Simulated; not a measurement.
wurtzite ZnO, (10-10) cell, strained to ZnO -3.0% (held in plane at the lattice of ZnO strained by -3 %): strain -3.00 and -3.00 % in plane, +3.25 % along the normal after relaxing.

```xyz
8
Lattice="3.1811 0.0000 0.0000 0.0000 5.1350 0.0000 0.0000 0.0000 5.8650" Properties=species:S:1:pos:R:3 pbc="T T T"
Zn     0.0000    -0.0301    -0.0210
O      0.0000     1.9608    -0.0378
Zn     1.5906     2.5374     0.9985
O      1.5906     4.5283     1.0153
Zn     1.5906    -0.0301     2.9115
O      1.5906     1.9608     2.8947
Zn     0.0000     2.5374     3.9310
O      0.0000     4.5283     3.9478
```

Methods: PBE (plane waves to 420 eV, PAW); r2SCAN (plane waves to 500 eV, PAW); PBE with spin-orbit coupling (plane waves to 420 eV, PAW); HSE06 (plane waves to 420 eV, PAW); HSE06 with spin-orbit coupling (plane waves to 420 eV, PAW). Geometries and values that name no level are of the first. Values not marked SOC have no spin–orbit coupling; PBE gaps are too small against experiment. Its k-point mesh 10×6×6, Fermi–Dirac width 0.01 eV. HSE06 ran on meshes of its own (6×4×4, 5×3×3); its edges and gaps are taken over the mesh and over extra points off it, mostly where PBE has its edges.

All levels ran on one geometry.

| level | mesh | gap (eV) | valence edge over the mean potential (eV) | conduction edge (eV) |
|---|---|---|---|---|
| PBE | 10×6×6 | 0.73 | 3.44 | 4.17 |
| r2SCAN | 10×6×6 | 1.17 | 3.06 | 4.23 |
| HSE06 | 6×4×4 | 2.44 | 2.16 | 4.60 |
| PBE+SOC | 10×6×6 | 0.73 | 3.44 | 4.17 |
| HSE06+SOC | 5×3×3 | 2.44 | 2.16 | 4.60 |
